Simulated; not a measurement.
Base system: Ba in the bcc (W type) structure (space group Im-3m, No. 229; a = 5.0212 Å).

(Cell as relaxed with PBE.)

Levels (PAW): PBE (420 eV, no SOC); PBEsol (420 eV, no SOC).

Each level relaxes its own structure.

```json
[
 {"base": "volume per atom", "PBE": "63.30 Å³", "PBEsol": "58.13 Å³"},
 {"base": "lattice parameter a", "PBE": "5.021 Å", "PBEsol": "4.881 Å"},
 {"base": "band gap", "PBE": "zero", "PBEsol": "zero"}
]
```

Perturbation: a fraction x = 0.75 of the Ba sites is given to Cs, ordered in a cell of 4 atoms (starting symmetry Cmmm) and fully relaxed.

| quantity | PBE | PBEsol |
|---|---|---|
| volume per atom | 96.66 Å³ | ? |
| mixing energy (to 0.01 eV only: unlike meshes or grids) | +0.10 eV/atom | ? |

Question: Given the PBE results, estimate those of PBEsol.

Answer: 
- volume per atom, PBEsol: 89.43 Å³
- mixing energy (to 0.01 eV only: unlike meshes or grids), PBEsol: +0.11 eV/atom

PBE's volume per atom lies 7.23 Å³ above PBEsol's (8.1 %). Neither level is exact; PBEsol is the comparison here, not a measurement.

These are small ordered cells, not random alloys; other orderings at the same x differ. Stability against distortions was not tested. The base started in Cmcm and relaxed to Im-3m at this level. The final runs are not spin-polarised. An odd electron count without spin: Cs3Ba.
